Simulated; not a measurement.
The reference is a 12-atom supercell of SnO2 in the rutile structure (space group P4_2/mnm, No. 136; a = 4.759 Å, c = 3.200 Å) at its relaxed geometry.

The values are results of r2SCAN, no SOC, earlier PAW set, not measurements.

For the base:

- Mean distance from the defect site to its nearest host atoms = 2.06 Å
- Pressure = 0.0 GPa

Modification: one Sn atom is replaced by Sb, atoms relaxed at fixed cell, starting from a slightly rattled geometry.

Tabulated Pauling electronegativity and covalent radius: Sn 1.96, 1.39 Å; Sb 2.05, 1.39 Å.

Problem. How does this affect the mean distance from the defect site to its nearest host atoms, pressure and largest displacement of a host atom from its site in the perfect cell?

Solution. The mean distance from the defect site to its nearest host atoms remains 2.06 Å; the pressure goes from zero to 6.8 GPa; the largest displacement of a host atom from its site in the perfect cell is 0.01 Å.

The magnetic state is the one reached from the starting moments; the real material's order can differ, and small cells can't hold many antiferromagnetic ones. In so small a cell the defect repeats every few ångströms: this is an ordered compound, not a dilute defect. A case with no gap was solved on a k-mesh chosen for an insulator, which is coarse for it. Starting moments died away, wholly or in part, for Sb on a Sn site; another magnetic solution may exist. The defect cell is spin-polarised and ends with 0.0 μB.
